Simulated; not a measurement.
Base system: NaF in the rock salt structure (space group Fm-3m, No. 225; a = 4.702 Å).

Level of theory: PBE, spin-orbit coupling left out.

One change was made to it. Results:

```tsv
quantity	base	after
width of the top valence band	0.53 eV	0.95 eV
shortest interatomic distance	2.351 Å	2.034 Å
electron mass	0.56 mₑ (at Γ)	0.86 mₑ (at Γ)
density	2.68 g/cm³	2.56 g/cm³
```

Question: Name the change that was made.
A) F → I
B) F → Cl
C) Na → Li
D) Na → H

Answer: C, Na → Li. For comparison, the electron mass in the other runs: F → I gives 0.27 mₑ (at Γ); F → Cl gives 0.40 mₑ (at Γ); Na → H gives 0.23 mₑ (at Γ).

Spin-orbit coupling, missing from the scalar runs, can matter with I. The levels and masses belong to the bands next to the band gap. Effective masses come from finite differences of ±0.01 Å⁻¹. Whether these cells are dynamically stable was not tested. As relaxed here, HF is a hypothetical phase, not in the database extracts checked.
